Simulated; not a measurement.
```yaml
crystal:
  lattice:
    - [4.69874, 0.00000, 0.00000]
    - [-2.34937, 4.06923, 0.00000]
    - [0.00000, 0.00000, 46.16284]
  atoms:
    - { symbol: Sn, position: [0.00000, 0.00000, 0.00001] }
    - { symbol: Sn, position: [0.00000, 0.00000, 0.06273] }
    - { symbol: Sn, position: [0.66667, 0.33333, 0.08355] }
    - { symbol: Sn, position: [0.66667, 0.33333, 0.14585] }
    - { symbol: Sn, position: [0.33333, 0.66667, 0.16665] }
    - { symbol: Sn, position: [0.33333, 0.66667, 0.22895] }
    - { symbol: Sn, position: [0.00000, 0.00000, 0.24977] }
    - { symbol: Sn, position: [0.00000, 0.00000, 0.31249] }
    - { symbol: Sn, position: [0.33333, 0.66667, 0.33334] }
    - { symbol: Sn, position: [0.33333, 0.66667, 0.39606] }
    - { symbol: Sn, position: [0.00000, 0.00000, 0.41689] }
    - { symbol: Sn, position: [0.00000, 0.00000, 0.47919] }
    - { symbol: Sn, position: [0.66667, 0.33333, 0.49998] }
    - { symbol: Sn, position: [0.66667, 0.33333, 0.56228] }
    - { symbol: Sn, position: [0.33333, 0.66667, 0.58310] }
    - { symbol: Sn, position: [0.33333, 0.66667, 0.64583] }
    - { symbol: Sn, position: [0.66667, 0.33333, 0.66667] }
    - { symbol: Sn, position: [0.66667, 0.33333, 0.72940] }
    - { symbol: Sn, position: [0.33333, 0.66667, 0.75022] }
    - { symbol: Sn, position: [0.33333, 0.66667, 0.81252] }
    - { symbol: Sn, position: [0.00000, 0.00000, 0.83331] }
    - { symbol: Sn, position: [0.00000, 0.00000, 0.89561] }
    - { symbol: Sn, position: [0.66667, 0.33333, 0.91644] }
    - { symbol: Sn, position: [0.66667, 0.33333, 0.97916] }
```

All values below come from PBE (plane waves to 420 eV, PAW). Scalar-relativistic, without spin–orbit coupling. Its k-point mesh 12×12×2, Fermi–Dirac width 0.01 eV.

Problem. Which polytype is this, and how does it compare with the cubic form?

Solution. Sn 12R (hcch), stacking ACBABACBCBAC, hexagonality 50 %, space group R-3m (a stacking that need not occur in nature); +8.3 meV/atom against 3C, layer spacing over a = 0.8187 (ideal 0.8165), PBE gap 0.00 eV.
